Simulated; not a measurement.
## A series of runs on Ti4AlN3 (P6_3/mmc, 16 atoms in the cell)

Space group P6₃/mmc (No. 194); a = 2.9910 Å, b = 2.9910 Å, c = 23.3960 Å, α = 90.00°, β = 90.00°, γ = 120.00°

```csv
atom,site,symmetry,x,y,z
Al,2c,-6m2,0.3333,0.6667,0.2500
N,2a,-3m.,0.0000,0.0000,0.0000
Ti,4e,3m.,0.0000,0.0000,0.1547
Ti,4f,3m.,0.3333,0.6667,0.0542
N,4f,3m.,0.6667,0.3333,0.1050
```

Base run A: PBEsol, default PAW files made with PBE, self-consistent single point.

Its settings: basis.ecutwfc = 420 eV; kpoints.mp_grid.grid = 9 9 1; hamiltonian.xc = pbesol; hamiltonian.pseudopotentials = {kind: paw} (the program's default PAW files); scf.occupations.method = gaussian; scf.occupations.width = 0.136 eV.

The starting cell comes from a database of published, mostly measured structures (it also holds non-ambient and calculated ones), without a prior relaxation at this level. Spin polarisation is off, so a magnetic state, if there is one, cannot be reached. In the base run, with a pressure of about -6 GPa the cell is away from its equilibrium volume at this level. The program's pressure includes its estimate of the finite-basis (Pulay) stress.

The k-mesh stays at 9 × 9 × 1 in all runs. At the narrowest widths (B to D) hardly any level on this mesh is partly filled, so TS vanishes and the results stop changing. That plateau belongs to the mesh and doesn't show that the metal's Fermi surface is converged; a denser mesh could shift these rows.

ΔF is the free energy per atom less that of run A. 

| run | scf.occupations.width | ΔF (meV/atom) | pressure (GPa) | largest force (eV/Å) | TS (meV/atom) |
|---|---|---|---|---|---|
| A | 0.136 eV | 0.00 | -5.91 | 0.516 | 2.8 |
| B | 0.002 eV | 1.28 | -5.94 | 0.497 | 0.0 |
| C | 0.01 eV | 1.28 | -5.94 | 0.497 | 0.0 |
| D | 0.025 eV | 1.27 | -5.94 | 0.497 | 0.0 |
| E | 0.05 eV | 1.20 | -5.93 | 0.499 | 0.3 |
| F | 0.1 eV | 0.65 | -5.92 | 0.509 | 1.6 |
| G | 0.15 eV | -0.30 | -5.90 | 0.518 | 3.3 |
| H | 0.2 eV | -1.54 | -5.88 | 0.525 | 5.6 |
| I | 0.3 eV | -5.0 | -5.81 | 0.539 | 12.5 |
| J | 0.5 eV | -17.1 | -5.47 | 0.561 | 41.2 |
| K | 0.8 eV | -53.4 | -4.49 | 0.535 | 129.2 |

Run K against A: The free energy goes down by 53.4 meV/atom, the pressure goes from -5.91 to -4.49 GPa and the largest force goes from 0.516 to 0.535 eV/Å.

Run C against A: The free energy goes up by 1.3 meV/atom, the pressure moves little (-5.91 to -5.94 GPa) and the largest force goes from 0.516 to 0.497 eV/Å.

Run E against A: The free energy rises by 1.2 meV/atom, the pressure hardly changes (-5.91 to -5.93 GPa) and the largest force goes from 0.516 to 0.499 eV/Å.

Keys are those of the program.
